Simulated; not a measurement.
Consider Mg₂Sn (space group Fm-3m, No. 225; a = 6.818 Å; relaxed with 0.1 eV smearing). Axes: x, y, z lie along the cube axes.

Computed with PBE, no SOC.

The change: the cell is stretched by 3.00 % along z with no lateral relaxation; the atoms relax in the strained cell.

How does this affect the stress and energy relative to the base?

The stress (xx, yy, zz, yz, xz, xy; compression positive) comes out as (-0.7, -0.7, -2.0, 0.0, 0.0, 0.0) GPa; the energy goes up by 5.0 meV/atom.

Stability against distortions was not tested.
